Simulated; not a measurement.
Be on the Mg site (Be_Mg) in rock-salt MgO (start: the Mg site; 64-site cell, 2×2×2 shifted sampling), Mg-rich (Δμ(Mg) = 0.00 eV, Δμ(Be) = 0.000 eV, bounded by MgBe13 (Fm-3c); only phases computed here count, gases as isolated molecules at 0 K). Calculation: PBE, PAW (plane waves to 420 eV). In charge state 0 (not spin-polarised) the formation energy is 1.52 eV. The crystal has 5.20 × 10^22 Mg sites per cm³.

Q: Estimate the equilibrium concentration at 900 K in the dilute limit, leaving out vibrational entropy and degeneracy.

A: kT = 0.0776 eV; c = N exp(−E_f / kT) = 5.20 × 10^22 × exp(−19.6) ≈ 2 × 10^14 cm^-3. An error of 0.2 eV in E_f moves this by a factor of 13.
